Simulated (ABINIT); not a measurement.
ABINIT 10.0.3, DFT, PBE, plane waves, JTH v2.0 PBE PAW: wurtzite ZnO (Zn4O4), 8 atoms. Basis and mesh were picked for this test and aren't claimed converged.

* **cell**: 6.50, 3.25, 5.21 Å; 90, 90, 120°
* **task**: scf
* **ecut**: 22 Ha
* **pawecutdg**: 44 Ha
* **nband**: 40
* **k mesh (ngkpt)**: 6×6×6
* **shiftk**: 0×0×0
* **nstep**: 100
* **tolvrs**: 1e-09
* **occopt**: 7
* **tsmear**: 0.002 Ha
* **diemac**: 12
* **prtwf**: 0
* **prtden**: 0
* **nline**: 4 (default)
* **iscf**: 17 (default)
* **npulayit**: 7 (default)
* **diemix**: 0.7 (default)
* **dielng**: 1.07748 (default)
* **kptopt**: 1 (default)
* **k-points after symmetry**: 64
* **bands**: 40
* **symmetry operations**: 8

Hardware: AMD EPYC (Zen 5), 96 cores on 1 socket, no SMT, 12 L3 cache groups.

Times are wall-clock medians of two to five runs, from launch to exit, with nothing else on the machine. Processes are pinned to neighbouring cores unless said otherwise. The times hold for this build (conda-forge: MPICH, OpenBLAS, FFTW3, no OpenMP, no ScaLAPACK). Scratch files lie in a memory file system.

All on 64 ranks. Base settings, kept where nothing else is said: paral_kgb = 1, np_spkpt = 64, npband = 1, npfft = 1, bandpp = 40, wfoptalg = 114. The candidates, on 64 cores each, agree within 1.0 meV/atom in energy, 10 meV/Å in forces (largest component), 0.050 GPa in pressure:
A. np_spkpt = 16, npband = 2, npfft = 2, bandpp = 1, wfoptalg = 14
B. np_spkpt = 8, npband = 2, npfft = 4, bandpp = 1, wfoptalg = 14
C. np_spkpt = 4, npband = 8, npfft = 2, bandpp = 1, wfoptalg = 14
D. np_spkpt = 16, npfft = 4, bandpp = 1, wfoptalg = 14
E. paral_kgb = 0, wfoptalg = 10 (default)
F. np_spkpt = 8, npband = 8, bandpp = 1
G. the base settings

Task: Which of these settings finishes first?

Result: B and D, at 9.4 s to 9.6 s, level within 8 % or the scatter of repeats. At the other end E takes 3.0× as long.

```json
[
 {"candidate": "B", "wall time": "9.4 s", "repeats": "2 runs within 1 %", "SCF iterations": "16"},
 {"candidate": "D", "wall time": "9.6 s", "repeats": "2 runs within 1 %", "SCF iterations": "16"},
 {"candidate": "G", "wall time": "10 s", "repeats": "2 runs within 1 %", "SCF iterations": "11"},
 {"candidate": "F", "wall time": "12 s", "repeats": "2 runs within 1 %", "SCF iterations": "15"},
 {"candidate": "A", "wall time": "12 s", "repeats": "2 runs within 1 %", "SCF iterations": "16"},
 {"candidate": "C", "wall time": "13 s", "repeats": "2 runs within 1 %", "SCF iterations": "15"},
 {"candidate": "E", "wall time": "28 s", "repeats": "2 runs within 1 %", "SCF iterations": "47"}
]
```

From the slowest to the fastest: The largest move is in solving the bands at each k-point (vtowfk): 15 s to 6.3 s. Most of it follows the count of iterations, 47 against 16. What the program resolved moves too: wfoptalg from 10 to 14, FFT grid from 54×27×45 to 64×32×48.
